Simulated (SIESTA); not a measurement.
```yaml
crystal:
  lattice:
    - [4.87793, 0.00000, 0.00000]
    - [-2.43897, 4.22441, 0.00000]
    - [0.00000, 0.00000, 6.14294]
  atoms:
    - { symbol: Sc, position: [0.00000, 0.00000, 0.00814] }
    - { symbol: Sc, position: [0.00000, 0.00000, 0.50000] }
    - { symbol: Sc, position: [0.33333, 0.66667, 0.75000] }
    - { symbol: Sc, position: [0.66667, 0.33333, 0.25000] }
    - { symbol: Al, position: [0.33333, 0.66667, 0.25000] }
    - { symbol: Al, position: [0.66667, 0.33333, 0.75000] }
```

Computed with GGA PBEsol, numerical atomic orbitals DZP, PseudoDojo PBEsol standard norm-conserving potentials (rewritten from UPF to PSML) run with SIESTA.

The set-up and first iterations of a SIESTA log for Sc2Al (P3m1, 6 atoms in the cell):

```
reinit: Reading from file input.fdf

reinit: System Name: Sc2Al
reinit: System Label: sc2al

coor:   Atomic-coordinates input format  =     Cartesian coordinates
coor:                                          (in Angstroms)

siesta: Atomic coordinates (Bohr) and species
siesta:      0.00000   0.00000   0.09448  1        1
siesta:      0.00000   0.00000   5.80423  1        2
siesta:     -0.00000   5.32199   8.70635  1        3
siesta:      4.60898   2.66099   2.90212  1        4
siesta:     -0.00000   5.32199   2.90212  2        5
siesta:      4.60898   2.66099   8.70635  2        6

siesta: System type = bulk

initatomlists: Number of atoms, orbitals, and projectors:      6   102   108

siesta: ******************** Simulation parameters ****************************
redata: Spin configuration                          = none
redata: Time-Reversal Symmetry                      = T
redata: Number of Atomic Species                    =        2
   [... lines left out ...]
diag: Use parallel 2D distribution                  =   F
diag: Parallel block-size                           = 64
diag: Parallel distribution                         =     1 x     1
diag: Used triangular part                          = Lower
diag: Absolute tolerance                            =  0.100E-15
diag: Orthogonalization factor                      =  0.100E-05
diag: Memory factor                                 =  1.0000

superc: Internal auxiliary supercell:     5 x     5 x     5  =     125
superc: Number of atoms, orbitals, and projectors:    750  12750  13500

                        Single-point calculation

superc: Internal auxiliary supercell:     5 x     5 x     5  =     125
superc: Number of atoms, orbitals, and projectors:    750  12750  13500

outcell: Unit cell vectors (Ang):
        4.877932    0.000000    0.000000
       -2.438966    4.224414    0.000000
        0.000000    0.000000    6.142936

outcell: Cell vector modules (Ang)   :    4.877932    4.877933    6.142936
outcell: Cell angles (23,13,12) (deg):     90.0000     90.0000    120.0000
outcell: Cell volume (Ang**3)        :    126.5838
new_DM -- step:     1
Initializing Density Matrix...

Attempting to read DM from file... Failed...
DM filled with atomic data:

InitMesh: MESH = 54 x 54 x 80 = 233280
InitMesh: Mesh cutoff (required, used) =   400.000   451.603 Ry

stepf: Fermi-Dirac step function
        iscf     Eharris(eV)        E_KS(eV)     FreeEng(eV)     dDmax    Ef(eV) dHmax(eV)
   scf:    1    -5355.268704    -5382.726111    -5383.019157  1.671867 -4.415047  5.964097
   scf:    2    -5386.719015    -5385.332331    -5385.688344  0.150775 -4.852865  3.029133
   scf:    3    -5385.318230    -5385.562280    -5385.930742  0.063107 -5.040958  1.362352
   scf:    4    -5385.603477    -5385.700732    -5386.077658  0.048912 -5.087513  0.585265
   scf:    5    -5385.739736    -5385.732962    -5386.106688  0.015153 -5.099979  0.285534
```

Q: The density-matrix tolerance (SCF.DM.Tolerance) is 1.0E-05 and at most 150 iterations are allowed. Will this run converge, and how will it end?

A: The run ended unconverged after 150 iterations. The free energy had settled, but the density matrix (dDmax) kept changing by more than the tolerance of 1.0E-05. The log goes on:

```
   [... 141 lines left out ...]
   scf:  147    -5385.745655    -5385.745651    -5386.118386  0.000022 -5.119679  0.000689
   scf:  148    -5385.745643    -5385.745647    -5386.118386  0.000050 -5.119678  0.001541
   scf:  149    -5385.745650    -5385.745649    -5386.118386  0.000094 -5.119678  0.002613
   scf:  150    -5385.745649    -5385.745650    -5386.118386  0.000113 -5.119678  0.002383
SCF_NOT_CONV: SCF did not converge in maximum number of steps (required).
SCF_NOT_CONV: SCF did not converge in maximum number of steps (required).
Geom step, scf iteration, dDmax, dHmax:    0   150      0.000113     0.000175
Geom step, scf iteration, dDmax, dHmax:    0   150      0.000113     0.000175

ABNORMAL_TERMINATION
ABNORMAL_TERMINATION
Stopping Program from Node:    0
Stopping Program from Node:    0
```

The starting cell comes from a database of computed structures (which also holds hypothetical and non-ambient phases and stackings), without a prior relaxation at this level. Its lattice was rescaled by up to half a per cent. One atom was moved a little off its site on purpose. Values carry the incompleteness of an atom-centred basis.

The run was DFT, GGA PBEsol, numerical atomic orbitals DZP, PseudoDojo PBEsol standard norm-conserving potentials (rewritten from UPF to PSML). Main settings of its input:

```
setting                                       value
---------------------  ----------------------------
XC.functional                                   GGA
XC.authors                                   PBEsol
potentials               PseudoDojo PBEsol standard
PAO.BasisSize                                   DZP
PAO.EnergyShift                             0.01 Ry
MeshCutoff                                   400 Ry
kgrid.MonkhorstPack    2 2 1 shifted by 0.5 0.5 0.5
OccupationFunction                               FD
ElectronicTemperature                       100 meV
MaxSCFIterations                                150
SCF.Mixer.Method                            Broyden
SCF.Mixer.Weight                               0.25
```
